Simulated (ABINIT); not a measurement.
Input and output of a self-consistent single point for ZrNi₂P₂ (I4/mmm, 5 atoms in the cell) (ABINIT)

Computed with LDA (PW92), norm-conserving pseudopotentials (PseudoDojo nc-sr-04 LDA standard) (plane waves; ABINIT).

This input was run:

```
# Zr(NiP)2, PseudoDojo nc-sr-04 LDA standard
pp_dirpath "./"
pseudos "Zr.upf, Ni.upf, P.upf"
acell 3*1.0
rprim
        -3.5684473199    3.5684473199    9.2208052415
         3.5684473199   -3.5684473199    9.2208052415
         3.5684473199    3.5684473199   -9.2208052415
natom 5
ntypat 3
znucl 40 28 15
typat 1 2 2 3 3
xcart
         0.0000000000    0.0000000000    0.0000000000
         1.8883410000    0.0000000000    2.4397200000
        -0.0000000000    1.8883410000    2.4397200000
        -0.0000000000    0.0000000000    6.0284505312
        -0.0000000000    0.0000000000    3.7304294688
      Angstrom
ecut 49 Ha
occopt 7
tsmear 0.00999582
nband 37
kptopt 1
ngkpt 8 8 8
nshiftk 1
shiftk 0 0 0
nstep 100
toldfe 1.0e-09
prtwf 0
prtden 0
enunit 2
```

The program printed (abridged):

```
 Symmetries : space group I4/m m m (#139); Bravais tI (body-center tetrag.)

 -outvars: echo values of preprocessed input variables --------
            acell      1.0000000000E+00  1.0000000000E+00  1.0000000000E+00 Bohr
             ecut      4.90000000E+01 Hartree
           enunit           2
              ixc       -1012
         kptrlatt        8    0    0      0    8    0      0    0    8
          kptrlen      5.70951571E+01
            natom           5
            nband          37
            ngfft          72      72      72
             nkpt          59
            nstep         100
             nsym          16
           ntypat           3
           occopt           7
            rprim     -3.5684473199E+00  3.5684473199E+00  9.2208052415E+00
                       3.5684473199E+00 -3.5684473199E+00  9.2208052415E+00
                       3.5684473199E+00  3.5684473199E+00 -9.2208052415E+00
          spgroup         139
           toldfe      1.00000000E-09 Hartree
           tsmear      9.99582000E-03 Hartree
            typat      1  2  2  3  3
             xred      0.0000000000E+00  0.0000000000E+00  0.0000000000E+00
                       2.5000000000E-01  7.5000000000E-01  5.0000000000E-01
                       7.5000000000E-01  2.5000000000E-01  5.0000000000E-01
                       6.1774000052E-01  6.1774000052E-01  0.0000000000E+00
                       3.8225999948E-01  3.8225999948E-01  0.0000000000E+00
            znucl       40.00000   28.00000   15.00000

== DATASET  1 ==================================================================

 Real(R)+Recip(G) space primitive vectors, cartesian coordinates (Bohr,Bohr^-1):
 R(1)= -3.5684473  3.5684473  9.2208052  G(1)=  0.0000000  0.1401170  0.0542252
 R(2)=  3.5684473 -3.5684473  9.2208052  G(2)=  0.1401170  0.0000000  0.0542252
 R(3)=  3.5684473  3.5684473 -9.2208052  G(3)=  0.1401170  0.1401170  0.0000000
 Unit cell volume ucvol=  4.6966416E+02 bohr^3
 Angles (23,13,12)=  1.40309429E+02  1.40309429E+02  5.73837746E+01 degrees

 getcut: wavevector=  0.0000  0.0000  0.0000  ngfft=  72  72  72
         ecut(hartree)=     49.000   => boxcut(ratio)=   2.17415

12 -1012 2 -1 1584                            pspcod,pspxc,lmax,lloc,mmax
     nproj     2     2     2

12 -1012 2 -1 1340                            pspcod,pspxc,lmax,lloc,mmax
     nproj     2     2     2

12 -1012 2 -1 1298                            pspcod,pspxc,lmax,lloc,mmax
     nproj     2     2     2

   4.19293823E+03                                ecore*ucvol(ha*bohr**3)

_setup2: Arith. and geom. avg. npw (full set) are    7694.494    7694.487

--- !BeginCycle
solver: {iscf: 7, nstep: 100, nline: 4, wfoptalg: 0, }
tolerances: {toldfe: 1.00E-09, }
...

     iter   Etot(hartree)      deltaE(h)  residm     vres2
 ETOT  1  -395.62109224125    -3.956E+02 2.995E-01 5.300E+04
 ETOT  2  -390.46982333193     5.151E+00 1.192E-01 2.587E+05
 ETOT  3  -397.15716977596    -6.687E+00 6.789E-02 8.220E+04
 ETOT  4  -398.03719213765    -8.800E-01 1.379E-01 5.617E+04
 ETOT  5  -399.89081490392    -1.854E+00 6.303E-02 5.463E+03
 ETOT  6  -399.32354895019     5.673E-01 9.226E-03 2.010E+04
   [... 8 lines left out ...]
 ETOT 15  -400.09525918070    -4.191E-08 4.286E-04 2.645E-02
 ETOT 16  -400.09526000092    -8.202E-07 4.054E-04 2.669E-04
 ETOT 17  -400.09526001596    -1.504E-08 2.751E-04 3.853E-06
 ETOT 18  -400.09526001628    -3.170E-10 7.448E-04 5.489E-07
 ETOT 19  -400.09526001636    -8.299E-11 3.870E-04 1.032E-08

 At SCF step   19, etot is converged :
  for the second time, diff in etot=  8.299E-11 < toldfe=  1.000E-09

 Cartesian components of stress tensor (hartree/bohr^3)
  sigma(1 1)=  6.54137729E-04  sigma(3 2)=  0.00000000E+00
  sigma(2 2)=  6.54137729E-04  sigma(3 1)=  0.00000000E+00
  sigma(3 3)=  5.88074441E-04  sigma(2 1)=  0.00000000E+00

 ----iterations are completed or convergence reached----

 reduced coordinates (array xred) for    5 atoms
       0.000000000000      0.000000000000      0.000000000000
       0.250000000000      0.750000000000      0.500000000000
       0.750000000000      0.250000000000      0.500000000000
       0.617740000515      0.617740000515      0.000000000000
       0.382259999485      0.382259999485      0.000000000000
 cartesian forces (eV/Angstrom) at end:
    1     -0.00000000000000    -0.00000000000000    -0.00000000000000
    2     -0.00000000000000    -0.00000000000000    -0.00000000000000
    3     -0.00000000000000    -0.00000000000000    -0.00000000000000
    4      0.00000000000000    -0.00000000000000     0.73065901864857
    5      0.00000000000000     0.00000000000000    -0.73065901864857
 frms,max,avg= 2.6679895E-01 7.3065902E-01   0.000E+00  0.000E+00  0.000E+00 e/A
 length scales=  1.000000000000  1.000000000000  1.000000000000 bohr
              =  0.529177208590  0.529177208590  0.529177208590 angstroms
 Fermi (or HOMO) energy (hartree) =   0.42235   Average Vxc (hartree)=  -0.46373
 Eigenvalues (hartree) for nkpt=  59  k points:
 kpt#   1, nband= 37, wtk=  0.00195, kpt=  0.0000  0.0000  0.0000 (reduced coord)
  -3.35848   -3.35814   -1.92071   -1.92031   -1.91894   -1.91894   -1.91704   -1.91704
  -1.40593   -0.59926   -0.59926   -0.59835   -0.10764    0.03927    0.12226    0.23999
   0.23999    0.27095    0.28126    0.28126    0.28862    0.32477    0.33372    0.33603
   0.34930    0.34930    0.36307    0.38672    0.41392    0.41392    0.44684    0.48732
   0.50334    0.54307    0.54307    0.55546    0.55877
      occupation numbers for kpt#   1
   2.00000    2.00000    2.00000    2.00000    2.00000    2.00000    2.00000    2.00000
   2.00000    2.00000    2.00000    2.00000    2.00000    2.00000    2.00000    2.00000
   2.00000    2.00000    2.00000    2.00000    2.00000    2.00000    2.00000    2.00000
   2.00000    2.00000    2.00000    2.00000    1.76693    1.76693    0.00053    0.00000
   0.00000    0.00000    0.00000    0.00000    0.00000
 prteigrs : prtvol=0 or 1, do not print more k-points.

 Fermi (or HOMO) energy (eV) =  11.49265   Average Vxc (eV)= -12.61878
 Eigenvalues (   eV  ) for nkpt=  59  k points:
 kpt#   1, nband= 37, wtk=  0.00195, kpt=  0.0000  0.0000  0.0000 (reduced coord)
 -91.38891  -91.37976  -52.26505  -52.25422  -52.21713  -52.21713  -52.16533  -52.16533
 -38.25740  -16.30678  -16.30678  -16.28184   -2.92909    1.06869    3.32696    6.53048
   6.53048    7.37280    7.65345    7.65345    7.85382    8.83754    9.08104    9.14386
   9.50497    9.50497    9.87959   10.52326   11.26329   11.26329   12.15923   13.26076
  13.69654   14.77774   14.77774   15.11476   15.20488
 prteigrs : prtvol=0 or 1, do not print more k-points.

--- !EnergyTerms
comment             : Components of total free energy in Hartree
kinetic             :  1.77570750492563E+02
hartree             :  1.43869879685556E+02
xc                  : -5.66141370124495E+01
Ewald energy        : -2.31666628415163E+02
psp_core            :  8.92752438290443E+00
local_psp           : -3.95761534578671E+02
non_local_psp       : -4.64180707280840E+01
internal            : -4.00092216173344E+02
'-kT*entropy'       : -3.04384302019834E-03
total_energy        : -4.00095260016364E+02
total_energy_eV     : -1.08871457008718E+04
band_energy         : -3.39989537356518E+01
...

-Cartesian components of stress tensor (GPa)         [Pressure= -1.8598E+01 GPa]
- sigma(1 1)=  1.92453932E+01  sigma(3 2)=  0.00000000E+00
- sigma(2 2)=  1.92453932E+01  sigma(3 1)=  0.00000000E+00
- sigma(3 3)=  1.73017445E+01  sigma(2 1)=  0.00000000E+00

 Calculation completed.
```

The run converged in 19 iterations.

The starting cell comes from a database of computed structures (which also holds hypothetical and non-ambient phases and stackings), without a prior relaxation at this level. Its lattice was rescaled by a random factor within 2.5 % of one. Spin polarisation is off, so a magnetic state, if there is one, cannot be reached. With a pressure of about -19 GPa the cell is away from its equilibrium volume at this level.

Cost on one core of a shared machine: roughly 20 min.
